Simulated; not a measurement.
Consider PbF2 in the fluorite structure (space group Fm-3m, No. 225; a = 6.001 Å). Axes: x, y, z lie along the cube axes.

Level of theory: PBE (plane waves to 420 eV, PAW, no spin-orbit coupling).

A first run, uniaxial strain ε_xx = +1.40 %, gives secant values C11 ≈ 100 GPa and C12 ≈ 46 GPa from its stress. A second run applies biaxial strain −1.79 %, plane normal [001], relaxed out of plane.

Question: What does linear elasticity predict for −ε⊥/ε∥ in the second run, and what does the run give?

Answer: Linear elasticity: 2 C12/C11 = 0.92. The run gives 0.97; any difference comes from nonlinear terms at these strains and numerical noise.

No phonon test of stability was made.

The program is a quantum-chemistry and plane-wave code.
